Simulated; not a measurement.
Surface energy of the (110) surface of diamond in its 1x1 cell, relaxed from an ideal cut (the real face may reconstruct), outermost plane spacing 1.26 Å in the ideal cut, worked from total energies, which count from the potentials' own zero.

Calculation: PBE (plane waves to 420 eV, PAW).

Model: 24-atom slab, 13.9 Å thick at the start, 10x7x1 mesh, Fermi-Dirac 0.025 eV, dipole correction, all atoms relaxed; symmetry of the start imposed; no spin (no spin-polarised run to compare, though such a face may carry moments), no spin-orbit, no U. The slab shows no gap on its mesh.

| quantity | value |
|---|---|
| slab, C24 | -6013.5794 eV |
| bulk cell, C2, on the slab's in-plane mesh | -501.6157 eV |
| area of one face | 9.020 Å² |

Q: What surface energy follows, as the mean over the slab's two faces?

A: the slab holds N = 12 bulk cells, so E(slab) − N·E(bulk) = 5.810 eV. Divided by 2A = 18.04 Å² this is 322.0 meV/Å², and with 1 eV/Å² = 16.02 J/m², γ = 5.16 J/m².
